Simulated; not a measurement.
## Input and output of a self-consistent single point for LaB6 (Pm-3m, 7 atoms in the cell) (unnamed code)

Method of the run: PBE, PAW files (plane waves; the unnamed code).

The input file:

Unnamed-code input:
```yaml
# LaB6
crystal:
  lattice:
    - [4.162161, 0.000000, 0.000000]
    - [0.000000, 4.162161, 0.000000]
    - [0.000000, 0.000000, 4.162161]
  atoms:
    - { symbol: La, position: [0.000000, 0.000000, 0.000000] }
    - { symbol: B, position: [0.800120, 0.500000, 0.500000] }
    - { symbol: B, position: [0.199880, 0.500000, 0.500000] }
    - { symbol: B, position: [0.500000, 0.800120, 0.500000] }
    - { symbol: B, position: [0.500000, 0.199880, 0.500000] }
    - { symbol: B, position: [0.500000, 0.500000, 0.800120] }
    - { symbol: B, position: [0.500000, 0.500000, 0.199880] }
basis:
  ecutwfc: 420.0
kpoints:
  mp_grid: { grid: [11, 11, 11] }
hamiltonian:
  xc: pbe
  pseudopotentials: { paw: { folder: ./paw }, kind: paw }
scf:
  occupations: { method: fermi_dirac, width: 0.05 }
output:
  forces: true
  eigenvalues: true
  stress: true
```

Output (repeated stretches shortened):

```
Pseudopotentials: kind: paw
Pseudopotential: La, paw, valence charge 11
Pseudopotential: B, paw, valence charge 3
Crystal: 7 atoms, lattice volume = 72.104 Å³
Basis set: ecut = 420 eV, 1365 PW (Γ), exchange–correlation on 60×60×60 points (8 copies of the dense FFT grid, shifted against one another)
Bands: 22, of which v1, the nominal top of the filled ones, is band 15 counted from 1 (14 counted from 0)
Symmetry: 48 space group operations
Space group: Pm-3m (ITA 221), of the structure as read, at distance tolerance 4.2e-5 Å
k-points: 56 of 1331
Initial density: superposition of atomic densities (chi_scale 0.1, normalization cell, long waves kept (reshape's long-wave potential 0.00 eV rms))
Initial wavefunctions: pseudopotential atomic-orbital guess
Eigensolver: davidson
Functional: x = pbe(κ = 0.804, μ = 0.2195149727645171), c = pbe(β = 0.06672455060314922)
SCF iter   1: F=—  HF=-7192.071693 eV  |F-HF|=—  |Δ(HF+E_count)|=         —  Δρ=7.06e-2  dr2=7.31e0  ethr=3.10e-3  ⟨swp⟩=5.7  Hψ=6217  notcnv=0  defer=1
all-band conjugate gradients solve this SCF's bands
preconditioner: auto → Kerker (q_TF=auto, 2.344 Å⁻¹)
SCF iter   2: F=—  HF=-7190.533667 eV  |F-HF|=—  |Δ(HF+E_count)|=    1.54e0  Δρ=4.03e-2  dr2=2.59e0  ethr=3.10e-3  ⟨swp⟩=3.2  Hψ=2767  notcnv=0  defer=67
SCF iter   3: F=—  HF=-7189.729552 eV  |F-HF|=—  |Δ(HF+E_count)|=   8.04e-1  Δρ=6.03e-3  dr2=2.17e-2  ethr=3.10e-3  ⟨swp⟩=4.5  Hψ=2811  notcnv=0  defer=66
SCF iter   4: F=—  HF=-7189.731818 eV  |F-HF|=—  |Δ(HF+E_count)|=   2.27e-3  Δρ=2.80e-3  dr2=1.10e-2  ethr=7.49e-5  ⟨swp⟩=3.4  Hψ=3178  notcnv=0  defer=61
SCF iter   5: F=—  HF=-7189.729237 eV  |F-HF|=—  |Δ(HF+E_count)|=   2.58e-3  Δρ=9.66e-4  dr2=9.77e-4  ethr=3.79e-5  ⟨swp⟩=3.4  Hψ=2284  notcnv=0  defer=63
SCF iter   6: F=—  HF=-7189.729286 eV  |F-HF|=—  |Δ(HF+E_count)|=   4.97e-5  Δρ=1.31e-4  dr2=1.11e-5  ethr=3.37e-6  ⟨swp⟩=3.0  Hψ=2322  notcnv=0  defer=63
SCF iter   7: F=—  HF=-7189.729237 eV  |F-HF|=—  |Δ(HF+E_count)|=   4.99e-5  Δρ=3.34e-5  dr2=1.68e-6  ethr=3.82e-8  ⟨swp⟩=2.0  Hψ=1996  notcnv=0  defer=63
SCF iter   8: F=-7189.729236 eV  HF=-7189.729236 eV  |F-HF|=7.48e-9  |Δ(HF+E_count)|=   1.42e-7  Δρ=4.62e-6  dr2=2.29e-8  ethr=3.45e-10  ⟨swp⟩=10.7  Hψ=7679  notcnv=0
SCF 1 converged in 8 iterations: F = -7189.729236 eV  dr2 = 2.29e-8
SCF converged after 8 iterations
Free energy (F): -7189.729236 eV
Harris-Foulkes:  -7189.729236 eV  (|F-HF|=7.48e-9)
Internal energy: -7189.723466 eV  (E = F + TS)
E sigma→0 (E₀):  -7189.726351 eV
Entropy (-TS):   -0.005771 eV (-0.824 meV/atom)
Fermi energy:    12.040181 eV
--- Per-component energies (eV) ---
  E_band       = 45.177568
  E_kinetic    = 487.550287
  E_local      = -354.662306  (includes V_loc(G=0)·N_el)
  E_nonlocal   = 136.118900
  E_hartree    = 122.924878
  E_xc         = -341.742929
  E_vxc        = -379.274066  (∫ρ·V_xc dr)
  E_paw        = -5887.121712  (= ΣΔE_a)
  E_vpaw       = -90.404180  (= ΣTr[D̂ρ^β])
  E_aug_tail   = 0.000037  (compensation charges beyond the density's cutoff)
  E_ewald      = -1352.790620
  E_smearing   = -0.005771  (= −TS)
  E_closure    = 0.000000  (closes the sum)
  Σ components = -7189.729236   (vs F -7189.729236, Δ=0.00e0)
--- Forces (eV/Å), atoms counted from 1 ---
  atom   1  La    -0.00000000     0.00000000     0.00000000
  atom   2  B      0.00222752    -0.00000000     0.00000000
  atom   3  B     -0.00222752     0.00000000     0.00000000
  atom   4  B      0.00000000     0.00222752     0.00000000
  atom   5  B     -0.00000000    -0.00222752     0.00000000
  atom   6  B     -0.00000000     0.00000000     0.00222752
  atom   7  B     -0.00000000     0.00000000    -0.00222752
  max |Σ_I F_I| component: 4.77e-18 eV/Å
--- Stress (GPa, compression-positive) ---
       -0.929137       0.000000       0.000000
        0.000000      -0.929137       0.000000
        0.000000       0.000000      -0.929137
  P = ⅓ Tr σ = -0.9291 GPa (-9.291 kbar)
  The stress holds the Pulay correction. Without it, at fixed plane waves, as pw.x and ABINIT print it: P = -1.0849 GPa
--- Band table (eV; the first three rows and the last of 56) ---
  k-point 0: bands = ["-21.0568", "-4.7786", "-4.7786", "-4.7786", "-3.4796", "4.1368", "4.4925", "4.4925", "4.4925", "5.0707", "5.0707", "10.1609", "10.1609", "10.1609", "12.2144", "12.2144", "12.2144", "13.5170", "13.5170", "13.7637", "13.9344", "13.9344"]
  k-point 1: bands = ["-21.0549", "-4.8661", "-4.7724", "-4.7724", "-3.3869", "3.5933", "4.4886", "4.4886", "4.5782", "5.1034", "5.6491", "9.9140", "9.9140", "10.1872", "11.8073", "12.4870", "12.4870", "13.5293", "13.7144", "13.7745", "13.9440", "13.9440"]
  k-point 2: bands = ["-21.0498", "-5.0627", "-4.7556", "-4.7556", "-3.1711", "2.8556", "4.4766", "4.4766", "4.7330", "5.1958", "6.5676", "9.4486", "9.4486", "10.2603", "11.0914", "12.9716", "12.9716", "13.5402", "13.8097", "13.8966", "13.9732", "13.9732"]
  k-point 55: bands = ["-20.9894", "-5.0554", "-5.0491", "-5.0491", "-2.6492", "2.0546", "2.0546", "2.1065", "7.2247", "7.3245", "7.3245", "9.5090", "9.5600", "9.5600", "13.4760", "13.6719", "13.6870", "13.6870", "13.7049", "13.7049", "13.7098", "16.2151"]
```

The run converged in 8 iterations.

The starting cell comes from a database of computed structures (which also holds hypothetical and non-ambient phases and stackings), without a prior relaxation at this level. Its lattice was rescaled by a random factor within 2.5 % of one. The unnamed code's pressure includes its estimate of the finite-basis (Pulay) stress.
